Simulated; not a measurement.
# SiC (zinc blende, 3C), cut as rod along [001] centred on a bond, finite in length, 124 atoms under an ending of 78 hydrogen atoms, 1.35 nm across, dimers on {100} faces

Calculation: PBE (plane waves to 420 eV, PAW).

k-points: zone centre alone; occupations: Fermi-Dirac, 0.020 eV; spin polarisation not allowed. Spin-orbit coupling is left out.

 The relaxation kept the symmetry of its start, so a lower minimum of less symmetry isn't excluded.

Levels round the gap, from the highest filled one. The participation number counts the atoms that a level spreads over, the last column its weight on the outer atoms and the ending.

```csv
level,E (eV),participation number,weight
"filled, level 280",…,60,0.65
"filled, level 281",-0.39,32,0.84
"filled, level 282",-0.36,64,0.73
"filled, level 283",-0.31,63,0.67
"filled, level 284",-0.24,54,0.71
"filled, level 285",-0.17,42,0.79
"filled, level 286",-0.06,47,0.72
"filled, level 287",0.00,14,0.86
"empty, level 288",…,89,0.57
"empty, level 289",3.19,84,0.50
"empty, level 290",3.23,90,0.61
"empty, level 291",3.27,76,0.79
"empty, level 292",3.32,96,0.60
"empty, level 293",3.33,109,0.64
"empty, level 294",3.41,116,0.75
"empty, level 295",…,111,0.56
```

Task: Fill in the missing entries.

Result: 
- empty, level 288, E (eV): 3.15
- empty, level 295, E (eV): 3.54
- filled, level 280, E (eV): -0.42
